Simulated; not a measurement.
An H-capped Si nanowire along [111], 14 atoms a period besides the caps, off equilibrium:

```
CELL_PARAMETERS angstrom
     18.50000     0.00000     0.00000
      0.00000    17.50000     0.00000
      0.00000     0.00000     9.47432
ATOMIC_POSITIONS crystal
  Si 0.37929 0.50000 0.33333
  Si 0.37929 0.50000 0.58333
  Si 0.43965 0.38949 0.66667
  Si 0.43965 0.38949 0.91667
  Si 0.43965 0.61051 0.66667
  Si 0.43965 0.61051 0.91667
  Si 0.50000 0.50000 0.00000
  Si 0.50000 0.50000 0.25000
  Si 0.56035 0.38949 0.33333
  Si 0.56035 0.38949 0.58333
  Si 0.56035 0.61051 0.33333
  Si 0.56035 0.61051 0.58333
  Si 0.62071 0.50000 0.66667
  Si 0.62071 0.50000 0.91667
  H  0.34234 0.43235 0.28232
  H  0.34234 0.56765 0.28232
  H  0.30540 0.50000 0.63435
  H  0.40270 0.32184 0.61565
  H  0.36575 0.38949 0.96768
  H  0.47659 0.32184 0.96768
  H  0.40270 0.67816 0.61565
  H  0.36575 0.61051 0.96768
  H  0.47659 0.67816 0.96768
  H  0.52341 0.32184 0.28232
  H  0.63425 0.38949 0.28232
  H  0.59730 0.32184 0.63435
  H  0.52341 0.67816 0.28232
  H  0.63425 0.61051 0.28232
  H  0.59730 0.67816 0.63435
  H  0.69460 0.50000 0.61565
  H  0.65766 0.43235 0.96768
  H  0.65766 0.56765 0.96768
```

All values below come from PBE (plane waves to 420 eV, PAW). Mesh 1×1×4. No spin polarisation. It repeats along c; a and b span vacuum. An idealised model, cut from the bulk lattice. Fermi–Dirac width 0.02 eV.

What forces act on the atoms (eV/Å, in the order given)?


| atom | Fx | Fy | Fz |
|---|---|---|---|
| Si1 | 1.012 | 0.000 | 0.771 |
| Si2 | 1.032 | 0.000 | -0.423 |
| Si3 | 0.516 | 0.893 | 0.423 |
| Si4 | 0.506 | 0.876 | -0.771 |
| Si5 | 0.516 | -0.893 | 0.423 |
| Si6 | 0.506 | -0.876 | -0.771 |
| Si7 | 0.000 | 0.000 | 0.000 |
| Si8 | 0.000 | 0.000 | 0.000 |
| Si9 | -0.506 | 0.876 | 0.771 |
| Si10 | -0.516 | 0.893 | -0.423 |
| Si11 | -0.506 | -0.876 | 0.771 |
| Si12 | -0.516 | -0.893 | -0.423 |
| Si13 | -1.032 | 0.000 | 0.423 |
| Si14 | -1.012 | 0.000 | -0.771 |
| H15 | -0.447 | -0.705 | -0.335 |
| H16 | -0.447 | 0.705 | -0.335 |
| H17 | -0.900 | 0.000 | 0.351 |
| H18 | -0.450 | -0.779 | -0.351 |
| H19 | -0.834 | -0.035 | 0.335 |
| H20 | 0.387 | -0.740 | 0.335 |
| H21 | -0.450 | 0.779 | -0.351 |
| H22 | -0.834 | 0.035 | 0.335 |
| H23 | 0.387 | 0.740 | 0.335 |
| H24 | -0.387 | -0.740 | -0.335 |
| H25 | 0.834 | -0.035 | -0.335 |
| H26 | 0.450 | -0.779 | 0.351 |
| H27 | -0.387 | 0.740 | -0.335 |
| H28 | 0.834 | 0.035 | -0.335 |
| H29 | 0.450 | 0.779 | 0.351 |
| H30 | 0.900 | 0.000 | -0.351 |
| H31 | 0.447 | -0.705 | 0.335 |
| H32 | 0.447 | 0.705 | 0.335 |
